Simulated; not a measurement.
```yaml
crystal:
  lattice:
    - [3.65495, 0.00000, 0.00000]
    - [-1.82747, 3.16528, 0.00000]
    - [0.00000, 0.00000, 63.01350]
  atoms:
    - { symbol: Be, position: [0.00000, 0.00000, 0.00005] }
    - { symbol: Se, position: [0.00000, 0.00000, 0.03579] }
    - { symbol: Be, position: [0.66667, 0.33333, 0.04773] }
    - { symbol: Se, position: [0.66667, 0.33333, 0.08328] }
    - { symbol: Be, position: [0.33333, 0.66667, 0.09517] }
    - { symbol: Se, position: [0.33333, 0.66667, 0.13074] }
    - { symbol: Be, position: [0.00000, 0.00000, 0.14271] }
    - { symbol: Se, position: [0.00000, 0.00000, 0.17845] }
    - { symbol: Be, position: [0.33333, 0.66667, 0.19047] }
    - { symbol: Se, position: [0.33333, 0.66667, 0.22619] }
    - { symbol: Be, position: [0.00000, 0.00000, 0.23821] }
    - { symbol: Se, position: [0.00000, 0.00000, 0.27394] }
    - { symbol: Be, position: [0.33333, 0.66667, 0.28587] }
    - { symbol: Se, position: [0.33333, 0.66667, 0.32141] }
    - { symbol: Be, position: [0.66667, 0.33333, 0.33338] }
    - { symbol: Se, position: [0.66667, 0.33333, 0.36913] }
    - { symbol: Be, position: [0.33333, 0.66667, 0.38106] }
    - { symbol: Se, position: [0.33333, 0.66667, 0.41661] }
    - { symbol: Be, position: [0.00000, 0.00000, 0.42850] }
    - { symbol: Se, position: [0.00000, 0.00000, 0.46407] }
    - { symbol: Be, position: [0.66667, 0.33333, 0.47604] }
    - { symbol: Se, position: [0.66667, 0.33333, 0.51179] }
    - { symbol: Be, position: [0.00000, 0.00000, 0.52380] }
    - { symbol: Se, position: [0.00000, 0.00000, 0.55953] }
    - { symbol: Be, position: [0.66667, 0.33333, 0.57154] }
    - { symbol: Se, position: [0.66667, 0.33333, 0.60727] }
    - { symbol: Be, position: [0.00000, 0.00000, 0.61920] }
    - { symbol: Se, position: [0.00000, 0.00000, 0.65475] }
    - { symbol: Be, position: [0.33333, 0.66667, 0.66671] }
    - { symbol: Se, position: [0.33333, 0.66667, 0.70246] }
    - { symbol: Be, position: [0.00000, 0.00000, 0.71440] }
    - { symbol: Se, position: [0.00000, 0.00000, 0.74995] }
    - { symbol: Be, position: [0.66667, 0.33333, 0.76183] }
    - { symbol: Se, position: [0.66667, 0.33333, 0.79740] }
    - { symbol: Be, position: [0.33333, 0.66667, 0.80937] }
    - { symbol: Se, position: [0.33333, 0.66667, 0.84512] }
    - { symbol: Be, position: [0.66667, 0.33333, 0.85714] }
    - { symbol: Se, position: [0.66667, 0.33333, 0.89286] }
    - { symbol: Be, position: [0.33333, 0.66667, 0.90488] }
    - { symbol: Se, position: [0.33333, 0.66667, 0.94060] }
    - { symbol: Be, position: [0.66667, 0.33333, 0.95253] }
    - { symbol: Se, position: [0.66667, 0.33333, 0.98808] }
```

Level of theory: PBE (plane waves to 420 eV, PAW). Scalar-relativistic, without spin–orbit coupling; PBE gaps are too small against experiment. Its k-point mesh 9×9×1, Fermi–Dirac width 0.01 eV.

### Question
Which polytype is this, and how does it compare with the cubic form?

### Answer
BeSe 21R (hcchhhc), stacking ACBABABCBACACABACBCBC, hexagonality 57 %, space group R3m (a stacking that need not occur in nature); +3.2 meV/atom against 3C, layer spacing over a = 0.8210 (ideal 0.8165).
